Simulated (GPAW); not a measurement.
Short convergence ladders for ZnTe (R3m, 2 atoms in the cell)

```
CELL_PARAMETERS angstrom
      0.00000     3.04085     3.04085
      3.04085     0.00000     3.04085
      3.04085     3.04085     0.00000
ATOMIC_POSITIONS crystal
  Zn 0.00475 0.00475 0.00475
  Te 0.25000 0.25000 0.25000
```

Base method: PBE, GPAW PAW datasets PBE (gpaw-data 1.0.1) (plane waves; GPAW 25.7.0).

Base settings: mode = pw; ecut = 800 eV; xc = PBE; kpts = 3 3 3; mesh shift (steps) = 0 0 0; occupations.name = fermi-dirac; occupations.width = 0.05 eV; nbands = -4; convergence.density = 1e-05 e/electron; convergence.energy = 1e-05 eV/electron.

The count of work is k-points × plane waves × bands × iterations; it is no time. Core times come from one kind of shared machine, to one figure; runs under 30 s give none.

**The cutoff for other potential files**

In this ladder: setups = {Te: 16}.

The second cell is the first with its lattice scaled by 0.98.

The mesh stays at the base's, so the ladder's end is converged at best in this setting alone.

Only quantities that move along the ladder and can be compared are tabulated; the gap is left out on so coarse a mesh.

```tsv
ecut	free energy less the last step's (meV/atom)	energy of the compressed cell less the first (meV/atom)	pressure (GPa)	count of work / last
360 eV	170.95	50.48	0.21	0.13
440 eV	83.05	53.37	2.85	0.13
560 eV	60.82	52.73	2.63	0.22
680 eV	20.91	53.53	2.65	0.26
800 eV	3.51	53.09	3.11	0.45
960 eV	0.15	53.15	3.29	0.51
1200 eV	0.02	53.15	3.30	0.50
1600 eV	0.00	53.15	3.30	1.0
```

Coarsest ecut that holds the free energy within 2 meV/atom of the last step, with all finer ones: 960 eV; the step before is off by 3.5 meV/atom.

Coarsest ecut that holds the energy of the compressed cell less the first within 0.5 meV/atom of the last step, with all finer ones: 440 eV, at 0.13 of the last step's count of work; the step before is off by 2.7 meV/atom.

Coarsest ecut that holds the pressure within 0.5 GPa of the last step, with all finer ones: 800 eV, at 0.45 of the last step's count of work; the step before is off by 0.65 GPa.

The energy difference between the two cells stays within 1 meV/atom of the last step's from 440 eV on, the total only from 960 eV on: much of the error is common to both cells and cancels.

At the lowest cutoff the pressure lies 3.1 GPa under the last step's, the usual sign of Pulay stress in an incomplete plane-wave basis.

**The relaxed cell against the cutoff**

On ZnTe (F-43m, 2 atoms in the cell): atoms on their sites.

In this ladder: optimizer = BFGS; fmax = 0.03 eV/Å.

The mesh stays at the base's, so the ladder's end is converged at best in this setting alone.

Only quantities that move along the ladder and can be compared are tabulated; the gap is left out on so coarse a mesh.

| ecut | relaxed volume (Å³/atom) | relaxation steps | core time / last (rough) |
|---|---|---|---|
| 400 eV | 29.578 | 2 | – |
| 480 eV | 29.998 | 3 | – |
| 560 eV | 30.100 | 3 | – |
| 680 eV | 30.119 | 3 | 0.3 |
| 800 eV | 30.127 | 3 | 0.3 |
| 960 eV | 30.127 | 3 | 0.3 |
| 1200 eV | 30.126 | 3 | 0.5 |
| 1600 eV | 30.127 | 3 | 1 |

Coarsest ecut that holds the relaxed volume within 0.06 Å³/atom of the last step, with all finer ones: 560 eV; the step before is off by 0.13 Å³/atom.

At the lowest cutoff the cell relaxes to a volume 1.8 % smaller than at the highest.

On the base run: the starting cell has typed, rounded lattice constants, without a prior relaxation at this level. Its lattice was rescaled by up to half a per cent. One atom was moved a little off its site on purpose.
